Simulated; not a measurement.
By PBEsol, the system below comes out a metal.

Given:

```yaml
crystal:
  lattice:
    - [4.15261, 0.00000, 0.00000]
    - [0.00000, 4.15261, 0.00000]
    - [0.00000, 0.00000, 4.15261]
  atoms:
    - { symbol: La, position: [0.00000, 0.00000, 0.00000] }
    - { symbol: B, position: [0.19988, 0.50000, 0.50000] }
    - { symbol: B, position: [0.80012, 0.50000, 0.50000] }
    - { symbol: B, position: [0.50000, 0.19988, 0.50000] }
    - { symbol: B, position: [0.50000, 0.80012, 0.50000] }
    - { symbol: B, position: [0.50000, 0.50000, 0.80012] }
    - { symbol: B, position: [0.50000, 0.50000, 0.19988] }
```

Space group of this cell: Pm-3m. The cell is taken as given; by PBEsol its mean pressure is -2.9 GPa.

The current runs along the normal of the first two printed vectors, the (001) plane. All runs by the program, plane waves and PAW, without spin-orbit coupling; the base is PBEsol. G/A is the ballistic conductance per area of the perfect crystal, from channels counted on a 22×22 k-mesh across the current (24×24 in the two runs scaled by 0.98) and averaged over 0.1 eV about the Fermi level. On these meshes the count is coarse, so a step or so in the last digit of G/A may be mesh noise.

| run | mean pressure (GPa) | G/A, both spins (10¹⁵ S/m²) |
|---|---|---|
| base | -2.9 | 0.47 |
| all lengths scaled by 0.98 | 8.8 | 0.49 |
| all lengths scaled by 1.02 | -12.0 | 0.45 |
| lengths across the current scaled by 0.98, ions clamped | 4.7 | 0.49 |
| lengths across the current scaled by 1.02, ions clamped | -9.1 | [?] |
| lengths along the current scaled by 0.97, ions clamped | 2.8 | 0.48 |
| lengths along the current scaled by 1.03, ions clamped | -7.6 | 0.49 |

Complete the blanks.


- lengths across the current scaled by 1.02, ions clamped, G/A, both spins (10¹⁵ S/m²): 0.46
